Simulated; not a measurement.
Take PtTe2 (space group P-3m1, No. 164; a = 4.053 Å, c = 5.097 Å; layered; relaxed with 0.1 eV smearing) as the base.

Structures relaxed with PBE-D3(BJ)/PAW, scalar-relativistic without spin-orbit coupling.

Base:

Simulated powder pattern, Cu Kα, λ = 1.54184 Å (kinematic, ideal powder, no thermal factors, no anomalous dispersion; the 10 strongest lines at most, above 2 %, up to 2θ = 90°):

```tsv
2θ (°)	I/Imax (%)	hkl
17.40	21	(001)
30.94	100	(011)
43.91	44	(102)
44.72	40	(110)
48.34	9.6	(111)
55.37	19	(201)
60.55	11	(103)
64.47	14	(022)
73.81	17	(121)
81.86	15	(212)
```

The change: the cell is scaled by 1.0300 in all directions; the atoms relax in the strained cell.

Task: How do the reflections move or split?

Result: 
Simulated powder pattern, Cu Kα, λ = 1.54184 Å (kinematic, ideal powder, no thermal factors, no anomalous dispersion; the 10 strongest lines at most, above 2 %, up to 2θ = 90°):

```tsv
2θ (°)	d (Å)	I/Imax (%)	hkl
16.89	5.250	28	(001)
30.01	2.977	100	(011)
42.56	2.124	47	(102)
43.35	2.087	42	(110)
46.84	1.939	13	(111)
53.63	1.709	20	(201)
58.61	1.575	14	(103)
62.38	1.489	15	(022)
71.33	1.322	17	(121)
79.00	1.212	16	(212)
```

The indices refer to the base's conventional cell; one index is shown for lines that coincide.

No phonon test of stability was made. The final runs are not spin-polarised.
